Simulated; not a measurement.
## By hand: energy change on adding H to slab B from H2 (gas)

We look at the energy change on adding H to slab B from H2 (gas). Reaction: cell B + 1/2 H2 (gas) → cell A. Negative: the products are lower in energy.

A: a slab of Pt (fcc, Fm-3m) cut along (111), 10 atoms, hexagonal cell of 2.81 Å (6.8 Å²), symmetry P3m1, 19.3 Å thick under 16 Å of vacuum, in-plane vectors held at the crystal's; planes from bottom to top: Pt × 9 | H, its two faces unlike (dipole correction applied); added, foreign or displaced atoms, above the top plane: H bound to 3 Pt at 1.86 Å; against B it holds H more, on a cell with one atom a plane. Spin state of A with PBE: run without spin.

B: a slab of Pt (fcc, Fm-3m) cut along (111), 9 atoms, hexagonal cell of 2.81 Å (6.8 Å²), symmetry P-3m1, 18.3 Å thick under 16 Å of vacuum, in-plane vectors held at the crystal's; planes from bottom to top: Pt × 9; all atoms within 0.5 Å of the crystal's sites, so no reconstruction; spin state with PBE: run without spin.

Method: PAW, neutral cells at 0 K with nuclei at rest, on structures from PBE. The program runs with its default PAW set. A dispersion term (D3(BJ), or D4 for r2SCAN) was computed beside these levels and is taken off wherever the name lacks it. The runs are scalar-relativistic, without spin-orbit coupling. Cell A has symmetry P3m1 and got no random move, so less symmetric positions, which may lie lower, weren't tried.

Total energies of the cells in eV, at zero smearing width. They compare only within one column; the weights balance every element.

```
cell                    atoms  weight            PBE
----------------------  -----  ------  -------------
A: Pt(111) slab with H     10      +1  -112722.16108
B: Pt(111) slab             9      −1  -112705.87195
H2 (gas)                    2    −1/2      -31.74439
```

PBE: (-112722.16108) − (-112705.87195) − 1/2 × (-31.74439) = -0.417 eV.

What follows from the PBE value: Per mole of the reaction as written, -0.417 eV × 96.485 = -40.2 kJ.
